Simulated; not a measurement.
**Cohesive energy of Yb (Im-3m, No. 229, 1 atom in the cell; start mp-71; another form than the element's usual one) at several levels of theory**

No measured value is used here.

| level (code) | value (eV/atom) | cell (Å³/atom) |
|---|---|---|
| LDA | 2.25 | 29.18 |
| PBEsol | 2.06 | 31.71 |
| r²SCAN | 2.05 | 33.72 |

The free atom has a closed shell (4f¹⁴6s²) and no moment; at levels without +SOC its spin–orbit coupling is left out.  Density-functional levels without +SOC have no spin–orbit coupling, which shifts binding energies of heavy elements. LDA, PBEsol, r²SCAN: the run has no spin polarisation, so it can have missed a magnetic state. LDA, PBEsol, r²SCAN: the relaxation could not lower the start's symmetry, so the cell can be a saddle point above a distorted one. LDA, PBEsol, r²SCAN: the 4f shell is treated without U or exact exchange, so its levels and filling can be wrong. Each level is taken at its own relaxed cell. Cutoffs differ between the levels. The program's density-functional and Hartree–Fock values are scalar-relativistic unless marked +SOC, with PAW data made under PBE.

A start named mp-… is a Materials Project structure, which need not be a measured phase.

The program is a first-principles code.
